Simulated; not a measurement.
A geometry from early in the relaxation of O on the 1x1 (0001) surface of hexagonal WC (cut with top plane W), one in a 2x1 cell, started at the site 'over C at depth 1.4 Å'.

```yaml
crystal:
  lattice:
    - [5.84411, 0.00000, 0.00000]
    - [-1.46103, 2.53057, 0.00000]
    - [0.00000, 0.00000, 28.00000]
  atoms:
    - { symbol: W, position: [0.00000, 0.00000, 0.34912] }
    - { symbol: W, position: [0.50000, 0.00000, 0.34912] }
    - { symbol: C, position: [0.33333, 0.33333, 0.39763] }
    - { symbol: C, position: [0.83333, 0.33333, 0.39763] }
    - { symbol: W, position: [0.00000, 0.00000, 0.44911] }
    - { symbol: W, position: [0.50000, 0.00000, 0.44911] }
    - { symbol: C, position: [0.33333, 0.33333, 0.50000] }
    - { symbol: C, position: [0.83333, 0.33333, 0.50000] }
    - { symbol: W, position: [0.00000, 0.00000, 0.55089] }
    - { symbol: W, position: [0.50000, 0.00000, 0.55089] }
    - { symbol: C, position: [0.33333, 0.33333, 0.60237] }
    - { symbol: C, position: [0.83333, 0.33333, 0.60237] }
    - { symbol: W, position: [0.00000, 0.00000, 0.65088] }
    - { symbol: W, position: [0.50000, 0.00000, 0.65088] }
    - { symbol: O, position: [0.33333, 0.33333, 0.70874] }
```

Model: 15-atom slab, 8.4 Å thick at the start under the adsorbate (thin: gaps and levels are the slab's own), 6x12x1 mesh, Fermi-Dirac 0.1 eV, dipole correction, one frame; symmetry of the start imposed; no spin, no spin-orbit, no U, no dispersion correction.

Which of the free atoms feel forces over three tenths of the largest with PBE, and what are they? Held atoms (counted from 1): 1, 2, 3, 4, 5, 6.



```json
[
 {"atom": "O15", "Fx (eV/Å)": "-0.08", "Fy": "-0.05", "Fz": "-5.28"},
 {"atom": "W14", "Fx (eV/Å)": "-0.26", "Fy": "-0.15", "Fz": "3.88"},
 {"atom": "W13", "Fx (eV/Å)": "0.36", "Fy": "0.21", "Fz": "1.78"}
]
```
